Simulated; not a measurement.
# MnSi under a change: Si on a Mn site (antisite), symmetric start

Start from a 16-atom supercell of MnSi (space group P2_13, No. 198; a = 4.5182 Å; ferromagnetic) at its relaxed geometry.

Perturbation: a neutral Si on a Mn site (antisite), symmetric start, atoms relaxed at fixed cell.

Computed with Kohn–Sham DFT with the PBE functional, run with PAW and 420 eV plane waves, scalar-relativistic without spin-orbit coupling, earlier PAW set. k-mesh 8×8×8 (Γ-centred); smearing 0.05 eV (Fermi–Dirac).

The energy gained by relaxation comes out as 0.83 eV and the largest displacement of a host atom from its site in the perfect cell is 0.16 Å.

Other magnetic orders, which the real material may have, were not ruled out. The cell is small, so the values are those of an ordered compound at a high defect concentration; dilute-limit values will differ. The defect started on the symmetric site and kept its symmetry, so it may sit on a saddle. The defect cell is spin-polarised and ends with 4.9 μB.
